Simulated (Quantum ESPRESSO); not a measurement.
What a tighter setting buys: K_POINTS, CuAu (Pm, 2 atoms in the cell)

```
CuAu
1.0
    2.85070     0.00000     0.00000
    0.00000     2.85070     0.00000
    0.00000     0.00000     3.58161
Cu Au
1 1
Direct
  0.51811   0.49998   0.50125
  0.98189   0.00002   0.99875
```

Method: PBEsol, GBRV 1.5 ultrasoft (PBESOL) pseudopotentials (plane waves; Quantum ESPRESSO).

Base settings: ecutwfc = 50 Ry; ecutrho = 400 Ry; occupations = smearing; smearing = methfessel-paxton; degauss = 0.019992 Ry; potentials = {Cu: cu_pbesol_v1.2.uspp.F.UPF, Au: au_pbesol_v1.uspp.F.UPF}; K_POINTS = automatic 9 9 8 0 0 0; conv_thr = 1e-11 Ry; mixing_beta = 0.5.

Misses are taken against the tightest run, automatic 13 13 10 0 0 0, which need not be fully converged itself. The energy is the free energy per atom.

The count of work is k-points × plane waves × bands × iterations; it is no time, and leaves out set-up, grids and terms that scale otherwise. Core times come from one kind of shared machine and are given to one figure; runs under 30 s give none.

The starting cell comes from a database of computed structures (which also holds hypothetical and non-ambient phases and stackings), without a prior relaxation at this level. Its atoms were displaced at random from the sites of space group no. 123. Spin polarisation is off. In the base run, with a pressure of about -4 GPa the cell is away from its equilibrium volume at this level.

```tsv
K_POINTS	energy less reference (meV/atom)	pressure less reference (GPa)	largest difference in the force on any atom (eV/Å)	count of work / reference	core time / reference (rough)
automatic 1 1 1 0 0 0	-2547.08	8.16	1.285	0.0011	–
automatic 2 2 2 0 0 0	1006.51	8.71	0.237	0.011	–
automatic 3 3 2 0 0 0	-185.81	-2.28	0.013	0.010	–
automatic 4 4 3 0 0 0	72.24	1.27	0.014	0.031	–
automatic 5 5 4 0 0 0	-48.59	-0.60	0.003	0.056	0.1
automatic 6 6 5 0 0 0	14.67	0.35	0.018	0.10	0.2
automatic 8 8 6 0 0 0	0.98	0.42	0.001	0.23	0.3
automatic 9 9 8 0 0 0	-2.90	-0.21	0.001	0.38	0.5
automatic 11 11 9 0 0 0	-1.98	-0.14	0.002	0.60	0.7
automatic 13 13 10 0 0 0	0.00	0.00	0.000	1.0	1
```

Coarsest setting among those run that, with all tighter ones, holds the energy within 20 meV/atom of the reference: automatic 6 6 5 0 0 0, off by 15 meV/atom; it needs 0.10 of the reference's count of work and about 0.2 of the reference's time.

Coarsest setting among those run that, with all tighter ones, holds the energy within 10 meV/atom of the reference: automatic 8 8 6 0 0 0, off by 0.98 meV/atom; it needs 0.23 of the reference's count of work and about 0.3 of the reference's time.

Smallest miss in the energy for at most 0.05 times the reference's count of work: automatic 4 4 3 0 0 0, with a miss of 72 meV/atom at a count of 0.031.

The step from automatic 6 6 5 0 0 0 to automatic 9 9 8 0 0 0: it takes the miss in the energy from 15 to 2.9 meV/atom, for 3.8 times the count of work and roughly 2 times the time.
